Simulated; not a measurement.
Start from ZrN in the rock salt structure (space group Fm-3m, No. 225; a = 4.5864 Å; relaxed with 0.1 eV smearing). Axes: x, y, z lie along the cube axes.

All numbers come from Kohn–Sham DFT with the r2SCAN functional, run with PAW and 500 eV plane waves, no SOC.

Strains are applied to the cell and any free atomic positions relax.

One change was made to it. Results:

The energy goes up by 4.2 meV/atom; the shortest interatomic distance remains 229.3 pm.

What was done to the base?
(A) uniaxial strain ε_zz = −2.21 %
(B) tensor shear ε_yz = +1.47 %
(C) isotropic strain −5.87 %

B, tensor shear ε_yz = +1.47 %. For comparison, the energy relative to the base in the other runs: uniaxial strain ε_zz = −2.21 % gives +11 meV/atom; isotropic strain −5.87 % gives +0.372 eV/atom.

Whether these cells are dynamically stable was not tested. The final runs are not spin-polarised. An odd electron count without spin: ZrN.
